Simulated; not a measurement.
# (10,4) carbon nanotube

Calculation: PBE (plane waves to 420 eV, PAW). Mesh 1×1×12. No spin polarisation. Periodic along z alone, with about 11 Å of vacuum beside it. An idealised model, rolled from the flat sheet. Only distortions within the start's symmetry and period were free. Buckling under compression is shut out by symmetry and the short period.

```
Item                                                                                                                 Value
--------------------------------------------------------------------  ----------------------------------------------------
period along the axis (104 atoms)                                                                                  8.892 Å
mean diameter                                                                                                       9.86 Å
energy over the flat sheet                                                                                    +82 meV/atom
PBE gap                                                                                               small, not resolved by 49 points from Γ to the zone edge (curvature opens a narrow gap in this nearly metallic tube)
work function (PBE)                                                                                                4.30 eV
axial stiffness dF/dε                                                                                              1030 nN
```
